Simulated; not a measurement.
# What x(Zr) = 0.75, 8 atoms, P4/mmm does to YN

Consider YN in the rock salt structure (space group Fm-3m, No. 225; a = 4.906 Å).

The other end (x = 1) is ZrN in the rock salt structure (space group Fm-3m, No. 225): 12.13 Å³/atom, gap zero.

One thing is altered: a fraction x = 0.75 of the Y sites is given to Zr, ordered in a cell of 8 atoms (starting symmetry P4/mmm) and fully relaxed.

All numbers come from plane-wave PAW DFT at the PBE level (unnamed code 420 eV), no spin-orbit coupling. Γ-centred 14×14×5 mesh, Fermi–Dirac width 0.05 eV, for the changed cell.

```csv
quantity,base,changed,shift
volume per atom,14.76 Å³,12.68 Å³,-2.08 Å³
band gap,0.21 eV,zero,–
mixing energy (to 0.01 eV only: unlike meshes or grids),–,+0.02 eV/atom,–
deviation of the volume from the linear (Vegard-type) interpolation,–,-0.8 %,–
mean first-shell distances,–,"Y–N 2.351 Å (end compound 2.453 Å), Zr–N 2.326 Å (end compound 2.297 Å)",–
```

Final structure:

```
CELL_PARAMETERS angstrom
      3.29894     0.00000     0.00000
      0.00000     3.29894     0.00000
      0.00000     0.00000     9.32264
ATOMIC_POSITIONS crystal
  N  0.00000 0.00000 0.75620
  N  0.50000 0.50000 0.50000
  N  0.00000 0.00000 0.24380
  N  0.50000 0.50000 0.00000
  Y  0.00000 0.00000 0.50000
  Zr 0.50000 0.50000 0.24614
  Zr 0.00000 0.00000 0.00000
  Zr 0.50000 0.50000 0.75386
```

Each cell is one ordered arrangement of few atoms, which overstates ordering effects compared with a random alloy. No phonon test of stability was made. All final runs are without spin polarisation. An odd electron count without spin: YZr3N4 and ZrN. The zero or small gap of YN can change with the level of theory.
